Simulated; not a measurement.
Starting structure for Ag on monolayer 1H MoS2, one in a 3x3 cell, started at the site 'over Mo at depth 1.6 Å'.

```yaml
crystal:
  lattice:
    - [9.55396, 0.00000, 0.00000]
    - [-4.77698, 8.27397, 0.00000]
    - [0.00000, 0.00000, 22.50000]
  atoms:
    - { symbol: Mo, position: [0.11111, 0.22222, 0.50000] }
    - { symbol: Mo, position: [0.11111, 0.55556, 0.50000] }
    - { symbol: Mo, position: [0.11111, 0.88889, 0.50000] }
    - { symbol: Mo, position: [0.44444, 0.22222, 0.50000] }
    - { symbol: Mo, position: [0.44444, 0.55556, 0.50000] }
    - { symbol: Mo, position: [0.44444, 0.88889, 0.50000] }
    - { symbol: Mo, position: [0.77778, 0.22222, 0.50000] }
    - { symbol: Mo, position: [0.77778, 0.55556, 0.50000] }
    - { symbol: Mo, position: [0.77778, 0.88889, 0.50000] }
    - { symbol: S, position: [0.22222, 0.11111, 0.56945] }
    - { symbol: S, position: [0.22222, 0.44444, 0.56945] }
    - { symbol: S, position: [0.22222, 0.77778, 0.56945] }
    - { symbol: S, position: [0.55556, 0.11111, 0.56945] }
    - { symbol: S, position: [0.55556, 0.44444, 0.56945] }
    - { symbol: S, position: [0.55556, 0.77778, 0.56945] }
    - { symbol: S, position: [0.88889, 0.11111, 0.56945] }
    - { symbol: S, position: [0.88889, 0.44444, 0.56945] }
    - { symbol: S, position: [0.88889, 0.77778, 0.56945] }
    - { symbol: S, position: [0.22222, 0.11111, 0.43055] }
    - { symbol: S, position: [0.22222, 0.44444, 0.43055] }
    - { symbol: S, position: [0.22222, 0.77778, 0.43055] }
    - { symbol: S, position: [0.55556, 0.11111, 0.43055] }
    - { symbol: S, position: [0.55556, 0.44444, 0.43055] }
    - { symbol: S, position: [0.55556, 0.77778, 0.43055] }
    - { symbol: S, position: [0.88889, 0.11111, 0.43055] }
    - { symbol: S, position: [0.88889, 0.44444, 0.43055] }
    - { symbol: S, position: [0.88889, 0.77778, 0.43055] }
    - { symbol: Ag, position: [0.11111, 0.22222, 0.64945] }
```

These are PBE (plane waves to 420 eV, PAW) values and carry that method's errors.

Set-up: 28 atoms; mesh 2x2x1; 0.01 eV smearing; dipole correction on; 1 atoms held, the rest relaxed; held to the part of the start's symmetry that mesh and held atoms allow; spin-polarised, no spin-orbit, no U, no dispersion correction. Held atoms (counted from 1): 5.

Problem. Which atoms move most when this structure relaxes, how far, and what energy is gained?

Solution. the energy falls by 0.088 eV. The run ends with a moment of 0.5 μB a cell, a value that depends on the mesh. At the end it is bonded to 3 S. In PBE this state lies 0.06 eV over the lowest of the starts that converged ('hollow S-S-S'). Moves over a fifth of the largest (Å, atoms counted from 1):

```tsv
atom	Δx	Δy	Δz
Ag28	0.00	0.00	0.26
```

Path of the relaxation:

```json
[
 {"step": "1", "E − E_final (eV)": "0.088", "largest force component (eV/Å)": "0.716"},
 {"step": "2", "E − E_final (eV)": "0.028", "largest force component (eV/Å)": "0.303"},
 {"step": "3", "E − E_final (eV)": "0.004", "largest force component (eV/Å)": "0.130"},
 {"step": "4", "E − E_final (eV)": "0.000", "largest force component (eV/Å)": "0.092"},
 {"step": "5", "E − E_final (eV)": "0.000", "largest force component (eV/Å)": "0.003"},
 {"step": "6", "E − E_final (eV)": "0.000", "largest force component (eV/Å)": "0.003"}
]
```
